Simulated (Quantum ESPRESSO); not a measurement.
Quantum ESPRESSO run on Mg4RuN4 (P-1, 18 atoms in the cell): self-consistent single point

Computed with LDA (PZ), GBRV 1.5 ultrasoft (LDA) pseudopotentials (plane waves; Quantum ESPRESSO).

Input as run:

```fortran
&control
   calculation = 'scf',
   prefix = 'scf',
   outdir = './tmp/',
   pseudo_dir = './',
   tprnfor = .true.,
   tstress = .true.,
/
&system
   ibrav = 0,
   celldm(1) = 10.24106838,
   nat = 18,
   ntyp = 3,
   ecutwfc = 40,
   ecutrho = 320,
   occupations = 'smearing',
   smearing = 'gaussian',
   degauss = 0.0147,
/
&electrons
   conv_thr = 1.0d-10,
/
ATOMIC_SPECIES
Mg    24.3050  mg_lda_v1.4.uspp.F.UPF
Ru   101.0700  ru_lda_v1.2.uspp.F.UPF
N     14.0070  n_lda_v1.2.uspp.F.UPF
ATOMIC_POSITIONS bohr
Mg    3.43930806    2.45987906    3.09544491
Mg   10.98371100   11.48589722   11.61674572
Mg    6.00251004   11.38372533   14.70880682
Mg    8.42050902    2.56205096    0.00338380
Mg    6.37431759   11.66479974    8.60368908
Mg    8.04870147    2.28097655    6.10850155
Mg    9.71162739    7.10023751    8.68754856
Mg    4.71139167    6.84553878    6.02464206
Ru    4.47552060    6.89836707   11.41151066
Ru    9.94749846    7.04740922    3.30067997
N     2.98134749    9.44914553    9.04049402
N    11.44167157    4.49663076    5.67169661
N     2.86309807    5.75304739   14.24963935
N    11.55992099    8.19272889    0.46255127
N     7.73127664    9.20121959   11.70237067
N     6.69174242    4.74455670    3.00981996
N     8.03677731    9.35120059    5.57533176
N     6.38624175    4.59457570    9.13685886
K_POINTS automatic
4 4 3  0 0 0
CELL_PARAMETERS alat
   1.00000000     0.00000000     0.00000000
   0.33358195     0.94655069     0.00000000
   0.07476907     0.41519945     1.43658748
```

Output (repeated stretches shortened):

```
     Message from routine setup:
     using ibrav=0 with symmetry is DISCOURAGED, use correct ibrav instead
     G-vector sticks info
     --------------------
     sticks:   dense  smooth     PW     G-vecs:    dense   smooth      PW
     Sum        2535    1261    365               141193    49927    7721

     bravais-lattice index     =            0
     lattice parameter (alat)  =      10.2411  a.u.
     unit-cell volume          =    1460.5343 (a.u.)^3
     number of atoms/cell      =           18
     number of atomic types    =            3
     number of electrons       =       152.00
     number of Kohn-Sham states=           91
     kinetic-energy cutoff     =      40.0000  Ry
     charge density cutoff     =     320.0000  Ry
     scf convergence threshold =      1.0E-10
     mixing beta               =       0.7000
     number of iterations used =            8  plain     mixing
     Exchange-correlation= SLA  PZ   NOGX NOGC
                           (   1   1   0   0   0   0   0)

     crystal axes: (cart. coord. in units of alat)
               a(1) = (   1.000000   0.000000   0.000000 )
               a(2) = (   0.333582   0.946551   0.000000 )
               a(3) = (   0.074769   0.415199   1.436587 )

     reciprocal axes: (cart. coord. in units 2 pi/alat)
               b(1) = (  1.000000 -0.352418  0.049809 )
               b(2) = (  0.000000  1.056467 -0.305338 )
               b(3) = (  0.000000  0.000000  0.696094 )

     ./mg_lda_v1.4.uspp.F.UPF
     Pseudo is Ultrasoft, Zval = 10.0
     Using radial grid of  821 points,  7 beta functions with:
     Q(r) pseudized with  8 coefficients,  rinner =    1.200   1.200   1.200
                                                       1.200   1.200

     ./ru_lda_v1.2.uspp.F.UPF
     Pseudo is Ultrasoft + core correction, Zval = 16.0
     Using radial grid of  967 points,  6 beta functions with:
   [... lines left out ...]
        12        N      tau(  12) = (   1.1172342   0.4390783   0.5538188  )
        13        N      tau(  13) = (   0.2795703   0.5617624   1.3914212  )
        14        N      tau(  14) = (   1.1287808   0.7999877   0.0451663  )
        15        N      tau(  15) = (   0.7549287   0.8984629   1.1426904  )
        16        N      tau(  16) = (   0.6534223   0.4632873   0.2938971  )
        17        N      tau(  17) = (   0.7847597   0.9131079   0.5444092  )
        18        N      tau(  18) = (   0.6235914   0.4486422   0.8921783  )

     number of k points=    26  Gaussian smearing, width (Ry)=  0.0147
                       cart. coord. in units 2pi/alat
        k(    1) = (   0.0000000   0.0000000   0.0000000), wk =   0.0416667
        k(    2) = (   0.0000000   0.0000000   0.2320314), wk =   0.0833333
        k(    3) = (   0.0000000   0.2641169  -0.0763345), wk =   0.0833333
   [... 23 lines left out ...]

     Dense  grid:   141193 G-vectors     FFT dimensions: (  60,  60,  90)

     Smooth grid:    49927 G-vectors     FFT dimensions: (  45,  45,  64)

     Initial potential from superposition of free atoms

     starting charge     147.5983, renormalised to     152.0000

     negative rho (up, down):  1.381E-01 0.000E+00
     Self-consistent Calculation

     iteration #  1     ecut=    40.00 Ry     beta= 0.70
     Davidson diagonalization with overlap
     ethr =  1.00E-02,  avg # of iterations =  5.8

     negative rho (up, down):  1.442E-01 0.000E+00

     total energy              =   -1546.45336034 Ry
     estimated scf accuracy    <       8.56836558 Ry

     iteration #  2     ecut=    40.00 Ry     beta= 0.70
     Davidson diagonalization with overlap
     ethr =  5.64E-03,  avg # of iterations =  3.0

     negative rho (up, down):  1.419E-01 0.000E+00

     total energy              =   -1545.65532686 Ry
     estimated scf accuracy    <      38.90499202 Ry

     iteration #  3     ecut=    40.00 Ry     beta= 0.70
     Davidson diagonalization with overlap
     ethr =  5.64E-03,  avg # of iterations =  2.2

     negative rho (up, down):  1.412E-01 0.000E+00

     total energy              =   -1550.32674191 Ry
     estimated scf accuracy    <       4.85474516 Ry

   [... 12 blocks of this kind left out ...]

     iteration # 16     ecut=    40.00 Ry     beta= 0.70
     Davidson diagonalization with overlap
     ethr =  4.40E-12,  avg # of iterations =  2.0

     negative rho (up, down):  1.413E-01 0.000E+00

     total energy              =   -1551.20783916 Ry
     estimated scf accuracy    <          1.3E-10 Ry

     iteration # 17     ecut=    40.00 Ry     beta= 0.70
     Davidson diagonalization with overlap
     ethr =  1.00E-13,  avg # of iterations =  3.1

     negative rho (up, down):  1.413E-01 0.000E+00
     End of self-consistent calculation

          k = 0.0000 0.0000 0.0000 (  6219 PWs)   bands (ev):

   -64.7813 -64.7793 -64.5496 -64.5469 -64.5102 -64.5101 -64.5019 -64.4998
   -63.6485 -63.6485 -34.3011 -34.3009 -33.6750 -33.6745 -33.2610 -33.2608
   -32.2699 -32.2673 -32.2198 -32.2159 -32.2024 -32.1720 -32.0398 -32.0370
   -31.9970 -31.9931 -31.9876 -31.9780 -31.9772 -31.9736 -31.9719 -31.9672
   -31.9599 -31.9537 -31.9512 -31.9458 -31.9311 -31.9285 -31.9217 -31.9076
    -5.4803  -4.6004  -4.4145  -4.0633  -3.8879  -3.8826  -3.6732  -3.4507
     3.1813   3.6713   3.7768   4.0496   4.2418   4.4212   4.4567   4.6740
     4.9549   5.0621   5.3034   5.3598   5.3800   5.7447   6.0995   6.1473
     6.4242   6.7298   6.8693   6.9849   7.1406   7.3494   7.7875   7.9388
     8.8965   9.1644   9.4035   9.5213   9.6394  10.7410  10.9449  11.0067
    11.0171  11.6064  11.6540  13.0887  13.2784  15.0198  15.1338  15.3827
    15.6126  15.6188  15.9413

          k = 0.0000 0.0000 0.2320 (  6245 PWs)   bands (ev):

   -64.7813 -64.7793 -64.5496 -64.5469 -64.5102 -64.5101 -64.5019 -64.4998
   -63.6485 -63.6485 -34.3012 -34.3008 -33.6749 -33.6745 -33.2610 -33.2608
   -32.2699 -32.2673 -32.2198 -32.2159 -32.2024 -32.1720 -32.0398 -32.0370
   -31.9971 -31.9931 -31.9876 -31.9779 -31.9771 -31.9735 -31.9719 -31.9672
   -31.9599 -31.9538 -31.9511 -31.9458 -31.9311 -31.9286 -31.9217 -31.9076
    -5.3400  -4.9704  -4.2018  -4.0683  -3.8913  -3.8785  -3.6395  -3.4551
     3.2970   3.7031   3.8047   4.0319   4.1953   4.2664   4.4393   4.7170
     4.9176   5.0031   5.1170   5.3240   5.4467   5.8967   6.0231   6.2778
     6.4766   6.6432   6.8756   7.0082   7.2040   7.4735   7.7469   7.9492
     8.7574   9.0371   9.3195   9.4890  10.0026  10.5163  10.6956  10.9770
    11.1844  11.8567  12.0146  12.9927  13.2225  14.7298  15.1648  15.3692
    15.5929  15.8531  15.9741

   [... 24 blocks of this kind left out ...]

     the Fermi energy is     9.8819 ev

!    total energy              =   -1551.20783916 Ry
     estimated scf accuracy    <          4.3E-12 Ry
     smearing contrib. (-TS)   =      -0.00532969 Ry
   [... lines left out ...]
     atom    7 type  1   force =    -0.00173973    0.00246647   -0.00201916
     atom    8 type  1   force =     0.00173973   -0.00246647    0.00201916
     atom    9 type  2   force =     0.00086895   -0.00146720    0.00435193
     atom   10 type  2   force =    -0.00086895    0.00146720   -0.00435193
     atom   11 type  3   force =     0.00795853   -0.01203751    0.01275070
     atom   12 type  3   force =    -0.00795853    0.01203751   -0.01275070
     atom   13 type  3   force =     0.01409548    0.01035294   -0.02591415
     atom   14 type  3   force =    -0.01409548   -0.01035294    0.02591415
     atom   15 type  3   force =    -0.01207361   -0.00843549   -0.00219225
     atom   16 type  3   force =     0.01207361    0.00843549    0.00219225
     atom   17 type  3   force =     0.00951421   -0.01196927   -0.01072777
     atom   18 type  3   force =    -0.00951421    0.01196927    0.01072777

     Total force =     0.062908     Total SCF correction =     0.000010

     negative rho (up, down):  1.413E-01 0.000E+00
          total   stress  (Ry/bohr**3)                   (kbar)     P=      -87.34
  -0.00058019  -0.00000069   0.00005987          -85.35       -0.10        8.81
  -0.00000069  -0.00057475   0.00004256           -0.10      -84.55        6.26
   0.00005987   0.00004256  -0.00062620            8.81        6.26      -92.12

   JOB DONE.
```

The run converged in 17 iterations.

The starting cell comes from a database of computed structures (which also holds hypothetical and non-ambient phases and stackings), without a prior relaxation at this level. Spin polarisation is off. With a pressure of about -9 GPa the cell is away from its equilibrium volume at this level.

Cost on one core of a shared machine: roughly 10 min.
